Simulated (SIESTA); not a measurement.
## SIESTA run on Si (Fd-3m, 2 atoms in the cell): self-consistent single point

Method of the run: SIESTA with GGA PBEsol, numerical atomic orbitals DZP, PseudoDojo PBEsol standard norm-conserving potentials (rewritten from UPF to PSML).

The input file:

```
# files in the folder: Si.psml (PseudoDojo PBEsol standard)
SystemName  Si
SystemLabel siesta

NumberOfAtoms                2
NumberOfSpecies              1
%block ChemicalSpeciesLabel
  1 14 Si
%endblock ChemicalSpeciesLabel
LatticeConstant              3.828777 Ang
%block LatticeVectors
     0.000000000    0.707106734    0.707106734
     0.707106734    0.000000000    0.707106734
     0.707106734    0.707106734    0.000000000
%endblock LatticeVectors
AtomicCoordinatesFormat      ScaledCartesian
%block AtomicCoordinatesAndAtomicSpecies
     0.000000000    0.000000000    0.000000000  1
     0.353553367    0.353553367    0.353553367  1
%endblock AtomicCoordinatesAndAtomicSpecies

XC.functional                GGA
XC.authors                   PBEsol
PAO.BasisSize                DZP
PAO.EnergyShift              0.01 Ry
MeshCutoff                   300 Ry
%block kgrid.MonkhorstPack
    8   0   0  0.0
    0   8   0  0.0
    0   0   8  0.0
%endblock kgrid.MonkhorstPack
OccupationFunction           FD
ElectronicTemperature        0.01 eV

MaxSCFIterations             150
SCF.Mixer.Method             Pulay
SCF.Mixer.Weight             0.25
SCF.Mixer.History            8
SCF.DM.Tolerance             1.0E-05
Diag.ParallelOverK           true
WriteForces                  true
```

Output, abridged:

```
reinit: Reading from file input.fdf

reinit: System Name: Si
reinit: System Label: siesta

coor:   Atomic-coordinates input format  =     Cartesian coordinates
coor:                                          (in units of alat)

siesta: Atomic coordinates (Bohr) and species
siesta:      0.00000   0.00000   0.00000  1        1
siesta:      2.55808   2.55808   2.55808  1        2

siesta: System type = bulk

initatomlists: Number of atoms, orbitals, and projectors:      2    26    36

siesta: ******************** Simulation parameters ****************************
redata: Spin configuration                          = none
redata: Time-Reversal Symmetry                      = T
redata: Number of Atomic Species                    =        1
redata: Mesh Cutoff                                 =   300.0000 Ry
redata: Net charge of the system                    =     0.0000 |e|
redata: Min. number of SCF Iter                     =        0
redata: Max. number of SCF Iter                     =      150
redata: SCF convergence failure will abort job
redata: SCF mix quantity                            = Hamiltonian
redata: Mix DM or H after convergence               =   F
redata: Recompute H after scf cycle                 =   F
redata: Mix DM in first SCF step                    =   T
redata: No kicks to SCF
redata: DM Mixing Weight for Kicks                  =     0.5000
redata: Require Harris convergence for SCF          =   F
redata: Harris energy tolerance for SCF             =     0.000100 eV
redata: Require DM convergence for SCF              =   T
redata: DM tolerance for SCF                        =     0.000010
redata: Require EDM convergence for SCF             =   F
redata: EDM tolerance for SCF                       =     0.001000 eV
redata: Require H convergence for SCF               =   T
redata: Hamiltonian tolerance for SCF               =     0.001000 eV
redata: Require (free) Energy convergence for SCF   =   F
redata: (free) Energy tolerance for SCF             =     0.000100 eV
redata: Using DFT-D3 dispersion                     =   F
redata: Using Saved Data (generic)                  =   F
redata: Method of Calculation                       = Diagonalization
redata: Electronic Temperature                      =   116.0452 K
redata: Number of TDED substeps                     =        3
redata: Dynamics option                             = Single-point calculation
redata: Save all siesta data in one NC              =   F
redata: ***********************************************************************

%block SCF.Mixers
  Pulay
%endblock SCF.Mixers

%block SCF.Mixer.Pulay
  # Mixing method
  method pulay
  variant stable

  # Mixing options
  weight 0.2500
  weight.linear 0.2500
  history 8
%endblock SCF.Mixer.Pulay

DM_history_depth set to one: no extrapolation allowed by default for geometry relaxation
Size of DM history Fstack: 1
Total number of electrons:     8.000000
Total ionic charge:     8.000000

* ProcessorY, Blocksize:    1  27

* Orbital distribution balance (max,min):    26    26

k-point displ. along   1 input, could be:     0.00    0.50
k-point displ. along   2 input, could be:     0.00    0.50
k-point displ. along   3 input, could be:     0.00    0.50
 Kpoints in:          320 . Kpoints trimmed:          296

siesta: k-grid: Number of k-points = 296
siesta: k-points from Monkhorst-Pack grid
siesta: k-cutoff (effective) =    15.315 Ang
siesta: k-point supercell and displacements
siesta: k-grid:     8     0     0      0.000
siesta: k-grid:     0     8     0      0.000
siesta: k-grid:     0     0     8      0.000

diag: Algorithm                                     = D&C
diag: Parallel over k                               =   F
diag: Use parallel 2D distribution                  =   F
diag: Parallel block-size                           = 27
diag: Parallel distribution                         =     1 x     1
diag: Used triangular part                          = Lower
diag: Absolute tolerance                            =  0.100E-15
diag: Orthogonalization factor                      =  0.100E-05
diag: Memory factor                                 =  1.0000

superc: Internal auxiliary supercell:     5 x     5 x     5  =     125
superc: Number of atoms, orbitals, and projectors:    250   3250   4500

                        Single-point calculation

superc: Internal auxiliary supercell:     5 x     5 x     5  =     125
superc: Number of atoms, orbitals, and projectors:    250   3250   4500

outcell: Unit cell vectors (Ang):
        0.000000    2.707354    2.707354
        2.707354    0.000000    2.707354
        2.707354    2.707354    0.000000

outcell: Cell vector modules (Ang)   :    3.828777    3.828777    3.828777
outcell: Cell angles (23,13,12) (deg):     60.0000     60.0000     60.0000
outcell: Cell volume (Ang**3)        :     39.6885
new_DM -- step:     1
Initializing Density Matrix...

Attempting to read DM from file... Failed...
DM filled with atomic data:

InitMesh: MESH = 36 x 36 x 36 = 46656
InitMesh: Mesh cutoff (required, used) =   300.000   366.504 Ry

stepf: Fermi-Dirac step function

        iscf     Eharris(eV)        E_KS(eV)     FreeEng(eV)     dDmax    Ef(eV) dHmax(eV)
   scf:    1     -229.192051     -230.027167     -230.027167  1.619389 -4.399656  0.305989
   scf:    2     -230.036172     -230.031752     -230.031752  0.009263 -4.348791  0.208510
   scf:    3     -230.039268     -230.035913     -230.035913  0.020373 -4.359738  0.003256
   scf:    4     -230.035935     -230.035924     -230.035924  0.001049 -4.308556  0.000705
   scf:    5     -230.035924     -230.035924     -230.035924  0.000072 -4.308210  0.000031
   scf:    6     -230.035924     -230.035924     -230.035924  0.000009 -4.308207  0.000001

SCF Convergence by DM+H criterion
max |DM_out - DM_in|         :     0.0000089864
max |H_out - H_in|      (eV) :     0.0000012876
SCF cycle converged after 6 iterations

Using DM_out to compute the final energy and forces

siesta: E_KS(eV) =             -230.0359

siesta: E_KS - E_eggbox =      -230.0359

siesta: Atomic forces (eV/Ang):
     1   -0.000004   -0.000004   -0.000004
     2    0.000004    0.000004    0.000004
   Tot    0.000000    0.000000    0.000000
   Max    0.000004
   Res    0.000004    sqrt( Sum f_i^2 / 3N )
   Max    0.000004    constrained

Stress tensor Voigt[x,y,z,yz,xz,xy] (kbar):      -14.79      -14.79      -14.79       -0.00       -0.00       -0.00
(Free)E + p*V (eV/cell)     -229.6696
Target enthalpy (eV/cell)     -230.0359

siesta: Program's energy decomposition (eV):
siesta: Ebs     =       -77.599484
siesta: Eions   =       422.716222
siesta: Ena     =       155.014896
siesta: Ekin    =        83.130574
siesta: Enl     =        34.882394
siesta: Eso     =         0.000000
siesta: Edftu   =         0.000000
siesta: DEna    =         3.126544
siesta: DUscf   =         0.299499
siesta: DUext   =         0.000000
siesta: Ex      =       -72.957829
siesta: Ec      =       -10.815779
siesta: Exc     =       -83.773608
siesta: Eharris =      -230.035924
siesta: Etot    =      -230.035924
siesta: FreeEng =      -230.035924

siesta: Stress tensor (static) (eV/Ang**3):
siesta:    -0.009230   -0.000000   -0.000000
siesta:    -0.000000   -0.009230   -0.000000
siesta:    -0.000000   -0.000000   -0.009230

siesta: Cell volume =         39.688541 Ang**3

siesta: Pressure (static):
siesta:                Solid            Molecule  Units
siesta:           0.00010053          0.00010053  Ry/Bohr**3
siesta:           0.00923009          0.00922996  eV/Ang**3
siesta:          14.78823066         14.78802467  kBar
```

The run converged in 6 iterations.

The starting cell has typed, rounded lattice constants, without a prior relaxation at this level. Its lattice was rescaled by up to half a per cent. Values carry the incompleteness of an atom-centred basis.
